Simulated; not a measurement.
**Carrier properties of Mg2Si under load (space group Fm-3m)**

Here is the system:

```
Mg2Si
1.0
    0.00000     3.20835     3.20835
    3.20835     0.00000     3.20835
    3.20835     3.20835     0.00000
Mg Si
2 1
Direct
  0.25000   0.25000   0.25000
  0.75000   0.75000   0.75000
  0.00000   0.00000   0.00000
```

Method: r2SCAN with spin-orbit coupling, rigid bands (plane waves, PAW). Condition of this run: hydrostatic pressure -2 GPa (the target of the relaxation). Geometry: cell and atoms relaxed with r2SCAN, then loaded as said.

The band gap comes out as 0.47 eV and the electron conductivity mass (300 K, dilute) is 0.30 mₑ. The hole conductivity mass (300 K, dilute) is 0.41 mₑ and the effective density of states N_c (300 K) comes out as 1.3e19 cm⁻³. The effective density of states N_v (300 K) is 4.6e19 cm⁻³ and the density-of-states mass, electrons is 0.64 mₑ. The density-of-states mass, holes is 1.49 mₑ and the Seebeck coefficient, n-type 1e19 cm⁻³, 300 K comes out as -250 μV/K. The Seebeck coefficient, p-type 1e19 cm⁻³, 300 K comes out as 365 μV/K and the best p-type power factor at 300 K for τ = 10 fs (best axis; densities from 1e16 to 1e21 cm⁻³ tried, whether or not they can be reached) comes out as 21 μW/(cm·K²) at 1e20 cm⁻³.

Rigid bands; masses and Seebeck coefficients take one relaxation time τ for all states and one kind of carrier; polarons and phonon drag are left out.
